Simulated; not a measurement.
System: antifluorite K2O. Method: PBE (plane waves, PAW).

Input:

Input:
```yaml
crystal:
  lattice:
    - [0.0, 3.3025651077, 3.3025651077]
    - [3.3025651077, 0.0, 3.3025651077]
    - [3.3025651077, 3.3025651077, 0.0]
  atoms:
    - { symbol: K, position: [0.25, 0.25, 0.25] }
    - { symbol: K, position: [0.75, 0.75, 0.75] }
    - { symbol: O, position: [0.0, 0.0, 0.0] }
basis:
  ecutwfc: 520
  ecutrho_ratio: 4
  xc_grid: 2
kpoints:
  mp_grid: { grid: [10, 10, 10] }
hamiltonian:
  xc: pbe
  dispersion: none
  pseudopotentials: { kind: paw }
scf:
  occupations: { method: fermi_dirac, width: 0.01 }
  convergence: { dr2_threshold: 0.0000000003 }
output:
  forces: true
  stress: true
  eigenvalues: true
```

Problem. How many irreducible k-points, plane waves at Γ does the program set up, and what pressure does the run end with?

Solution. 47 irreducible k-points, 1917 plane waves at Γ; P = -1.38 GPa, so the cell is stretched on average and its volume would shrink at this level.

Output (set-up and result lines):

```
Crystal: 3 atoms, lattice volume = 72.042 Å³
Basis set: ecut = 520 eV, 1917 PW (Γ), exchange–correlation on 72×72×72 points (8 copies of the dense FFT grid, shifted against one another)
Bands: 16, of which v1, the nominal top of the filled ones, is band 12 counted from 1 (11 counted from 0)
Symmetry: 48 space group operations
Space group: Fm-3m (ITA 225), of the structure as read, at distance tolerance 4.2e-5 Å
k-points: 47 of 1000
Functional: x = pbe(κ = 0.804, μ = 0.2195149727645171), c = pbe(β = 0.06672455060314922)
SCF iter   1: F=—  HF=-3643.559368 eV  |F-HF|=—  |Δ(HF+E_count)|=         —  Δρ=2.21e-3  dr2=3.78e-3
SCF iter   2: F=—  HF=-3643.560325 eV  |F-HF|=—  |Δ(HF+E_count)|=   9.58e-4  Δρ=3.54e-3  dr2=9.68e-3
  ...
SCF iter   7: F=—  HF=-3643.559100 eV  |F-HF|=—  |Δ(HF+E_count)|=   9.77e-7  Δρ=4.37e-6  dr2=1.61e-8
SCF iter   8: F=-3643.559100 eV  HF=-3643.559100 eV  |F-HF|=3.64e-11  |Δ(HF+E_count)|=  1.10e-10  Δρ=2.78e-7  dr2=7.34e-11
SCF 1 converged in 8 iterations: F = -3643.559100 eV  dr2 = 7.34e-11
SCF converged after 8 iterations
Free energy (F): -3643.559100 eV
Internal energy: -3643.559100 eV  (E = F + TS)
E sigma→0 (E₀):  -3643.559100 eV
Fermi energy:    5.115610 eV
--- Forces (eV/Å), atoms counted from 1 ---
  atom   1  K     -0.00000000     0.00000000    -0.00000000
  atom   2  K     -0.00000000    -0.00000000     0.00000000
  atom   3  O     -0.00000000     0.00000000     0.00000000
--- Stress (GPa, compression-positive) ---
       -1.381643       0.000000      -0.000000
       -0.000000      -1.381643      -0.000000
       -0.000000      -0.000000      -1.381643
  P = ⅓ Tr σ = -1.3816 GPa (-13.816 kbar)
```

The cell is one volume of an energy–volume scan, off the minimum.
